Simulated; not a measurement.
NiAs-type NiSb, treated with PBEsol (plane waves, PAW).

Numerical settings: plane-wave cutoff 520 eV, 18×18×12 k mesh (along the axes of the cell as run), Fermi–Dirac smearing of 0.07 eV width, no spin polarisation, scalar-relativistic PAW data made under PBE.

Computed at the level's own relaxed cell.

Elastic tensor (GPa, Voigt notation, ions relaxed):

```
  196.6   103.4    90.5     0.0     0.0     0.0
  103.4   196.6    90.5     0.0     0.0     0.0
   90.5    90.5   205.2     0.0     0.0     0.0
    0.0     0.0     0.0    69.7     0.0     0.0
    0.0     0.0     0.0     0.0    69.7     0.0
    0.0     0.0     0.0     0.0     0.0    46.6
```

**Question.** Work out the Voigt, Reuss and Hill averages of the bulk and shear moduli, Young's modulus and Poisson's ratio from the printed constants.

**Answer.** K_V = [C11 + C22 + C33 + 2(C12 + C13 + C23)]/9 = [598.4 + 2 × 284.4]/9 = 129.7 GPa. G_V = [598.4 − 284.4 + 3 × 186.0]/15 = 58.1 GPa. From the compliances S = C⁻¹, K_R = 129.7 and G_R = 56.3 GPa. Hill means: K = 129.7, G = 57.2 GPa. E = 9KG/(3K + G) = 150 GPa, ν = (3K − 2G)/(6K + 2G) = 0.31, K/G = 2.27.

The computed numbers hold no vibrational or temperature effects.

The program is an electronic-structure code.
